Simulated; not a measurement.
ZnSiP2: response to strain

Take ZnSiP₂ in the chalcopyrite structure (space group I-42d, No. 122; a = 5.353 Å, c = 10.445 Å) as the base.

Strains are applied to the cell and any free atomic positions relax.

Method: plane-wave PAW DFT at the PBEsol level (unnamed code 420 eV), no SOC.

Notes on the quantities. pressure: mean of the normal stresses, compression positive.

```csv
isotropic strain (%),pressure (GPa)
-3,10.4
-2.25,7.4
-1.5,?
-0.75,2.2
0,0.0
```

Fit P = P₀ − Bδ + Cδ² with δ = (1 + ε)³ − 1 to the rows shown and predict the withheld row.

Least squares on the printed values gives P₀ = 0.0 GPa, B = 91.0 GPa (at held cell shape), C = 321 GPa (largest residual 0.0 GPa); this predicts 4.7 GPa, and the run gives 4.6 GPa, in agreement.

No phonon test of stability was made.
